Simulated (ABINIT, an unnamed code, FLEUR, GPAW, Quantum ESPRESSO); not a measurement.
**One structure in several programs: CaMg6Sn (Amm2, 8 atoms in the cell)**

Self-consistent single point.

```xyz
8
Lattice="5.2074 0.0000 0.0000 0.0000 3.2032 5.9208 0.0000 -3.2032 5.9208" Properties=species:S:1:pos:R:3 pbc="T T T"
Ca     2.6037     0.0000     2.0066
Mg     2.6037     1.5955     4.9426
Mg     2.6037    -1.5955     4.9426
Mg     0.0000     1.5850     6.8545
Mg     0.0000    -1.5850     6.8545
Mg     0.0000     0.0000     3.9952
Mg     0.0000     0.0000     9.8922
Sn     2.6037     0.0000     7.8781
```

All programs got the same cell, k-point mesh and kind of occupations (in the unnamed code's words: kpoints.mp_grid.grid = 4 3 3; scf.occupations.method = fermi_dirac; scf.occupations.width = 0.1 eV); potentials, basis and cutoffs are each program's usual ones.

```json
[
 {"code": "ABINIT", "model": "PBEsol, norm-conserving pseudopotentials (PseudoDojo nc-sr-04 PBEsol standard)", "pressure (GPa)": "-1.01", "largest force (eV/Å)": "0.154", "cutoff": "84 Ry"},
 {"code": "Quantum ESPRESSO", "model": "PBEsol, SSSP 1.1.2 efficiency (PBE) pseudopotentials", "pressure (GPa)": "-1.03", "largest force (eV/Å)": "0.157", "cutoff": "40 Ry"},
 {"code": "FLEUR", "model": "PBEsol, all-electron FLAPW (FLEUR), scalar-relativistic valence", "pressure (GPa)": "–", "largest force (eV/Å)": "0.156", "cutoff": "Kmax 3.8 1/bohr"},
 {"code": "GPAW", "model": "PBEsol, GPAW PAW datasets PBEsol (made by gpaw-setup)", "pressure (GPa)": "-0.99", "largest force (eV/Å)": "0.157", "cutoff": "800 eV"},
 {"code": "unnamed code", "model": "PBEsol, PAW files made with PBE", "pressure (GPa)": "-1.02", "largest force (eV/Å)": "0.157", "cutoff": "default"}
]
```

Size of the force on each atom (eV/Å): Sizes of forces hide their directions.

```csv
code,Ca1,Mg2,Mg3,Mg4,Mg5,Mg6,Mg7,Sn8
ABINIT,0.055,0.049,0.049,0.110,0.110,0.028,0.154,0.051
Quantum ESPRESSO,0.057,0.049,0.049,0.112,0.112,0.033,0.157,0.050
FLEUR,0.057,0.049,0.049,0.111,0.111,0.033,0.156,0.049
GPAW,0.057,0.049,0.049,0.117,0.117,0.039,0.157,0.051
unnamed code,0.057,0.049,0.049,0.110,0.110,0.031,0.157,0.050
```

A dash marks a value that a program does not give, or that is left out as unsure.

The spread over the programs that give each value: pressure within 0.04 GPa; largest force within 0.003 eV/Å.

The starting cell comes from a database of computed structures (which also holds hypothetical and non-ambient phases and stackings), without a prior relaxation at this level.

**Question.** Why do the programs differ, and what cannot be compared?

**Answer.** Differences of this kind can come from the potentials, where these differ, and from what each basis and cutoff leave unconverged. The valence holds different numbers of electrons (ABINIT 84, Quantum ESPRESSO 36, FLEUR 84, GPAW 84, the unnamed code 84). The zero of total energies and Fermi levels follows the potentials and each program's conventions, so they are not compared here. FLEUR treats all electrons, but the usual bases taken here (sphere radii, linearisation, local orbitals, empty states) were not tested for convergence, so the values are no reference for the others. The unnamed code's pressure is given at a fixed set of plane waves, as the other plane-wave codes print theirs.

Left out of this page: Elk (not drawn, or without a comparable value); SIESTA (unsound by tests on forces, stress, charge or solver warnings).

Keys are those of the unnamed code.
